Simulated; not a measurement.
An input (r2SCAN, PAW, cutoff 500 eV, without spin-orbit coupling):

Input:
```yaml
crystal:
  lattice:
    - [5.6617325119, 0, 0]
    - [0, 5.6617325119, 0]
    - [0, 0, 4.7365354055]
  atoms:
    - { symbol: K, position: [0, 0.5, 0] }
    - { symbol: K, position: [0.5, 0, 0] }
    - { symbol: Nb, position: [0.5, 0.5, 0.5] }
    - { symbol: Nb, position: [0, 0, 0.5] }
    - { symbol: O, position: [0.5, 0.5, 0] }
    - { symbol: Se, position: [0, 0, 0] }
    - { symbol: O, position: [0.7476733959, 0.2523266041, 0.5] }
    - { symbol: O, position: [0.2523266041, 0.7476733959, 0.5] }
    - { symbol: O, position: [0.7476733959, 0.7476733959, 0.5] }
    - { symbol: O, position: [0.2523266041, 0.2523266041, 0.5] }
basis: { ecutwfc: 500, ecutrho_ratio: 4, xc_grid: 4, fft_grid_basis: typed }
kpoints: { mp_grid: { grid: [6, 6, 7] } }
hamiltonian:
  xc: r2scan
  dispersion: none
  pseudopotentials: { kind: paw }
scf: { occupations: { method: fermi_dirac, width: 0.05 }, convergence: { dr2_threshold: 0.000000001 } }
output: { forces: true, stress: true }
checkpoint: { write: state.ck, write_every: 1000 }
```

Task: Which symmetry and how many k-points will the program report, and about how many plane waves at Γ?

Result: Space group P4/mmm (ITA 123) with 16 operations, k-points 40 of 252, and 3861 plane waves at Γ.

Each cell is one ordered arrangement of few atoms, which overstates ordering effects compared with a random alloy. Whether these cells are dynamically stable was not tested. The cell was made from KNbO3 by this change: x(Se) = 0.167, 10 atoms, P4/mmm. Many cubic perovskites are stable only at high temperature; tilts and polar distortions were not tested. Under x(Se) = 0.167, 10 atoms, P4/mmm the cell changed shape so far that it is another structure.
